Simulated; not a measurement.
The (10-12) face of hcp Y can be cut between different planes. Symmetric, stoichiometric slabs relaxed in the 1x1 cell (31.1 Å²): top plane Y, 1.41 Å over the next in the ideal cut; top plane Y, 0.70 Å over the next in the ideal cut.

Calculation: PBE (plane waves to 420 eV, PAW).

Problem. Order them by surface energy (lowest first) at the level PBE.

Solution. the cut with an outer spacing of 0.70 Å (1.03 J/m²), the cut with an outer spacing of 1.41 Å (1.07 J/m²)
